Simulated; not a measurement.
Starting structure for the (0001) surface of alpha Ga2O3 (a metastable polymorph) in its 1x1 cell (cut with top plane Ga, bottom plane Ga).

```xyz
20
Lattice="5.0578 0.0000 0.0000 -2.5289 4.3802 0.0000 0.0000 0.0000 27.5000" Properties=species:S:1:pos:R:3 pbc="T T T"
Ga     0.0000     2.9201     9.5155
O      0.7666     1.3278    10.3442
O     -1.7623     3.0524    10.3442
O      3.5247     0.0000    10.3442
Ga     2.5289     1.4601    11.1728
Ga     0.0000     0.0000    11.7861
O      4.0621     1.4601    12.6147
O      1.7623     2.7878    12.6147
O      1.7623     0.1323    12.6147
Ga     0.0000     2.9201    13.4433
Ga     2.5289     1.4601    14.0567
O      0.7666     4.2479    14.8853
O      0.7666     1.5924    14.8853
O     -1.5332     2.9201    14.8853
Ga     0.0000     0.0000    15.7139
Ga     0.0000     2.9201    16.3272
O      1.5332     0.0000    17.1558
O     -0.7666     1.3278    17.1558
O      1.7623     3.0524    17.1558
Ga     2.5289     1.4601    17.9845
```

Method: PBE (plane waves to 420 eV, PAW).

Slab: 20 atoms, Ga8O12, 8.5 Å thick at the start (thin: gaps and levels are the slab's own); k 5x5x1, smearing 0.025 eV, dipole-corrected; all atoms relaxed; start symmetry kept, larger cells not searched; no spin, no spin-orbit, no U.

Problem. Which atoms move most when this structure relaxes, how far, and what energy is gained?

Solution. the energy falls by 3.61 eV. Moves over a fifth of the largest (Å, atoms counted from 1):

| atom | Δx | Δy | Δz |
|---|---|---|---|
| Ga1 | 0.00 | 0.00 | 0.76 |
| Ga20 | 0.00 | 0.00 | -0.76 |
| Ga6 | 0.00 | 0.00 | -0.18 |
| Ga15 | 0.00 | 0.00 | 0.18 |

Path of the relaxation:

| step | E − E_final (eV) | largest force component (eV/Å) |
|---|---|---|
| 1 | 3.607 | 4.792 |
| 2 | 1.760 | 3.365 |
| 3 | 0.583 | 1.514 |
| 4 | 0.121 | 0.553 |
| 5 | 0.029 | 0.556 |
| 6 | 0.012 | 0.236 |
| 7 | 0.000 | 0.022 |
| 8 | 0.000 | 0.005 |
